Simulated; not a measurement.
Results of PBE (plane waves, PAW) for bcc Ca (high-temperature phase).

Numerical settings: plane-wave cutoff 520 eV, scalar-relativistic PAW data made under PBE.

Computed at the level's own relaxed cell.

Task: Predict the equilibrium volume per atom and lattice parameter a.

Result: 
equilibrium volume per atom: 42.14 Å³/atom
lattice parameter a: 4.384 Å

Note: symmetry holds this phase in the static calculation, where it need not be a minimum.

Computed values are for the static lattice.

The result took around 28 core-seconds (rough).
